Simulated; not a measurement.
Gap of wurtzite GaP, (0001) cell, strained to AlAs (GaP held in this type, which need not be the stable form; held in plane at the lattice of AlAs), on one geometry relaxed at PBE.

Methods: r2SCAN (plane waves to 500 eV, PAW); HSE06 (plane waves to 420 eV, PAW). Geometries and values that name no level are of the first. Spin–orbit coupling is left out. Its k-point mesh 9×9×5, Fermi–Dirac width 0.01 eV. HSE06 ran on meshes of its own (6×6×3); its edges and gaps are taken over the mesh and over extra points off it, mostly where PBE has its edges.

```tsv
level	gap (eV)
r2SCAN	___
HSE06	1.27
```

**Question.** Complete the blanks.

**Answer.** 
- r2SCAN, gap (eV): 0.85
